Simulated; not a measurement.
Cubic perovskite PbTiO₃ (cubic high-temperature phase)

Method: r²SCAN+SOC (PAW).

Numerical settings: plane-wave cutoff 560 eV, 8×8×8 k mesh, Fermi–Dirac smearing 0.01 eV, PAW data made under PBE.

Cell: relaxed at this level.

```yaml
volume_per_atom: 12.18 Å³/atom
bulk modulus B0: 192 GPa
lattice_constant_a: 3.935 Å
band_gap: 1.88 eV
smallest_direct_gap_on_the_k_points_sampled: 1.90 eV
"Γ–Γ gap": 3.00 eV
pressure derivative B′ of the bulk modulus: 4.4
```

Measured, for comparison: equilibrium volume per atom 12.14 Å³/atom, lattice constant a 3.93 Å (0 K, cubic phase extrapolated to 0 K; as tabulated in Bilc et al. (2008), arXiv:0805.0753). Computed (rounded) less measured: equilibrium volume per atom +0.3 %, lattice constant a +0.1 %.

Note: the relaxation could not lower the start's symmetry, so the cell can be a saddle point above a distorted one.

Computed values are for the static lattice.

Cost on a shared machine: around 17 core-minutes (rough).

The program is a quantum-chemistry and plane-wave code.
